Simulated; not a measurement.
## VBiO4: pressure series

Start from VBiO$_{4}$ (space group I4_1/a, No. 88).

```
CELL_PARAMETERS angstrom
     -2.56072     2.56072     5.81064
      2.56072    -2.56072     5.81064
      2.56072     2.56072    -5.81064
ATOMIC_POSITIONS crystal
  Bi 0.75000 0.25000 0.50000
  Bi 0.00000 0.00000 0.00000
  V  0.25000 0.75000 0.50000
  V  0.50000 0.50000 0.00000
  O  0.07979 0.96784 0.39016
  O  0.57768 0.68963 0.60984
  O  0.71784 0.82768 0.38805
  O  0.43963 0.32979 0.61195
  O  0.67021 0.28216 0.10984
  O  0.17232 0.56037 0.89016
  O  0.03216 0.42232 0.11195
  O  0.31037 0.92021 0.88805
```

Cell and atoms are relaxed at each pressure.

All numbers come from r2SCAN/PAW, no spin-orbit coupling.

```json
[
 {"variant": "base", "c/a ratio": "2.269", "smallest direct gap": "2.52 eV", "band gap": "2.46 eV", "shortest interatomic distance": "1.723 Å", "density": "7.06 g/cm³"},
 {"variant": "pressure −2 GPa", "c/a ratio": "2.276", "smallest direct gap": "2.56 eV", "band gap": "2.51 eV", "shortest interatomic distance": "1.726 Å", "density": "6.95 g/cm³"},
 {"variant": "pressure −1 GPa", "c/a ratio": "2.272", "smallest direct gap": "2.54 eV", "band gap": "2.49 eV", "shortest interatomic distance": "1.725 Å", "density": "7.01 g/cm³"},
 {"variant": "pressure 0.9 GPa", "c/a ratio": "2.267", "smallest direct gap": "2.50 eV", "band gap": "2.44 eV", "shortest interatomic distance": "1.722 Å", "density": "7.10 g/cm³"},
 {"variant": "pressure 2.1 GPa", "c/a ratio": "2.264", "smallest direct gap": "2.48 eV", "band gap": "2.40 eV", "shortest interatomic distance": "1.721 Å", "density": "7.16 g/cm³"}
]
```

Spin-orbit coupling, missing from the scalar runs, can matter with Bi. Load acts through the strain it causes; cell and atoms are relaxed under it. Stability against distortions was not tested. Starting moments died away, wholly or in part, for the base; another magnetic solution may exist. The final runs are not spin-polarised.
